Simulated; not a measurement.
Base system: NbN in the rock salt structure (space group Fm-3m, No. 225; relaxed with 0.1 eV smearing).

```yaml
crystal:
  lattice:
    - [0.00000, 2.21103, 2.21103]
    - [2.21103, 0.00000, 2.21103]
    - [2.21103, 2.21103, 0.00000]
  atoms:
    - { symbol: N, position: [0.00000, 0.00000, 0.00000] }
    - { symbol: Nb, position: [0.50000, 0.50000, 0.50000] }
```

Cartesian axes are those of the cell as printed.

The values are results of PBE, PAW, 420 eV (spin-orbit coupling left out), not measurements.

Modification: the cell is compressed by 2.21 % along x with no lateral relaxation; the atoms relax in the strained cell.

Problem. Predict the stress tensor and what it implies for the stiffness.

Solution. Stress of the strained cell less that of the base (GPa, compression positive):
```
   16.4     0.0     0.0
    0.0     3.2     0.0
    0.0     0.0     3.2
```

Then −Δσ_ii/ε with ε = -0.0221 gives secant stiffness values (nonlinear terms included at this strain): C11 ≈ 741 GPa, C12 ≈ 143 GPa and C13 ≈ 143 GPa.

As a check, the harmonic strain energy −½ V₀ Δσ:ε is 12 meV/atom; the computed energy rise is 12 meV/atom.

Relaxations started from symmetric cells, and stability against distortions was not tested. The final runs are not spin-polarised.
